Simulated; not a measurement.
wurtzite GaAs, (0001) cell, strained to GaAs +3.0% (GaAs held in this type, which need not be the stable form; held in plane at the lattice of GaAs strained by +3 %): strain +3.00 and +3.00 % in plane, -0.90 % along the normal after relaxing.

```xyz
4
Lattice="4.1711 0.0000 0.0000 -2.0855 3.6123 0.0000 0.0000 0.0000 6.6140" Properties=species:S:1:pos:R:3 pbc="T T T"
Ga     0.0000     2.4082    -0.0094
As     0.0000     2.4082     2.4962
Ga     2.0855     1.2041     3.2976
As     2.0855     1.2041     5.8033
```

Values marked by level come from PBE (plane waves to 420 eV, PAW); HSE06 (plane waves to 420 eV, PAW); HSE06 with spin-orbit coupling (plane waves to 420 eV, PAW). Geometries and values that name no level are of the first. Values not marked SOC have no spin–orbit coupling; PBE gaps are too small against experiment. Its k-point mesh 6×6×3, Fermi–Dirac width 0.01 eV. HSE06 ran on meshes of its own (6×6×3); its edges and gaps are taken over the mesh and over extra points off it, mostly where PBE has its edges.

All levels ran on one geometry.

```tsv
level	mesh	gap (eV)	valence edge over the mean potential (eV)	conduction edge (eV)
HSE06	6×6×3	0.64	0.94	1.58
HSE06+SOC	6×6×3	0.53	1.05	1.58
```
